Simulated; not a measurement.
This concerns the energy of one form of Ti over another. The value is E(A) − E(B), in meV per atom.

A: Ti (diamond, Fd-3m), 2 atoms in the cell; this is a structure built by hand that this text hasn't matched to a measured one; spin state with PBE: parallel moments, net moment 4.5 μB a cell, k-point mesh 18×18×18 on the run's own vectors.
```
Ti
1.0
    0.00000     3.01473     3.01473
    3.01473     0.00000     3.01473
    3.01473     3.01473     0.00000
Ti
2
Direct
  0.00000   0.00000   0.00000
  0.25000   0.25000   0.25000
```

B: Ti (hcp, P6₃/mmc), 2 atoms in the cell; spin state with PBE: run without spin, k-point mesh 24×24×14 on the run's own vectors.
```yaml
crystal:
  lattice:
    - [2.93911, 0.00000, 0.00000]
    - [-1.46955, 2.54534, 0.00000]
    - [0.00000, 0.00000, 4.65559]
  atoms:
    - { symbol: Ti, position: [0.33333, 0.66667, 0.75000] }
    - { symbol: Ti, position: [0.66667, 0.33333, 0.25000] }
```

All numbers come from an electronic-structure code, plane waves with PAW, the program's default PAW set, cutoff 500 eV with r2SCAN and 420 eV with PBE. The structures are at rest with PBE; other levels are single points on them. Neutral cells; Fermi-Dirac smearing of at most 0.10 eV in the solids, energies taken to zero width. The lattices are those relaxed with PBE, so at other levels the solids can be strained. A dispersion term (D3(BJ), or D4 for r2SCAN) was computed beside these levels and is taken off wherever the name lacks it. Nuclei at rest; no vibrational terms. No search over spin orders was made beyond those shown. The state moves with the level: A has a net moment of 5.3 μB with r2SCAN and 4.5 μB with PBE. No phonons were computed, so the higher form may be unstable once its symmetry is let go.

Task: Estimate the value that r2SCAN returns for this input.

Result: 1916 meV/atom for A less B, so Ti (hcp, P6₃/mmc) (B) lies lower.
